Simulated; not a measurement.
```yaml
crystal:
  lattice:
    - [4.38188, 0.00000, 0.00000]
    - [-2.19094, 3.79482, 0.00000]
    - [0.00000, 0.00000, 14.31003]
  atoms:
    - { symbol: Cd, position: [0.00000, 0.00000, 0.99999] }
    - { symbol: Se, position: [0.00000, 0.00000, 0.18771] }
    - { symbol: Cd, position: [0.66667, 0.33333, 0.24986] }
    - { symbol: Se, position: [0.66667, 0.33333, 0.43744] }
    - { symbol: Cd, position: [0.33333, 0.66667, 0.49999] }
    - { symbol: Se, position: [0.33333, 0.66667, 0.68771] }
    - { symbol: Cd, position: [0.66667, 0.33333, 0.74986] }
    - { symbol: Se, position: [0.66667, 0.33333, 0.93744] }
```

All values below come from PBE (plane waves to 420 eV, PAW). Spin–orbit coupling is left out; PBE gaps are too small against experiment. Its k-point mesh 9×9×3, Fermi–Dirac width 0.01 eV.

Task: Which polytype is this, and how does it compare with the cubic form?

Result: CdSe 4H (hchc), stacking ACBC, hexagonality 50 %, space group P6_3mc (a stacking that need not occur in nature); +0.6 meV/atom against 3C, layer spacing over a = 0.8164 (ideal 0.8165), PBE gap 0.52 eV.
